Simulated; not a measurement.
Start from AlN in the zinc blende structure (space group F-43m, No. 216; a = 4.4032 Å). Axes: x, y, z lie along the cube axes.

Computed with PBE/PAW, no spin-orbit coupling.

Base values:

The valley order is X along ⟨100⟩ 3.31 eV; Γ 3.98 eV.

The change: compressive biaxial strain of 2.50 % in the plane normal to [001], as in epitaxy on a mismatched substrate; the out-of-plane cell vector and the atoms relax.

Q: Predict the new in-plane stress.

A: The mean in-plane stress (compression positive) comes out as +7.6 GPa.

Q: What happens to the energy relative to the base?

A: The energy goes up by 12 meV/atom.

Q: Estimate the effect on the valley order.

A: The valley order (the lowest conduction-band minima on the path, energy above the VBM, named in the base's zone) becomes X along [010] 3.17 eV; X along [001] 3.41 eV; Γ 4.10 eV (base: X along ⟨100⟩ 3.31 eV; Γ 3.98 eV).

The levels and masses belong to the bands next to the band gap. Stability against distortions was not tested. This is not the structure that AlN has at room temperature and ambient pressure.
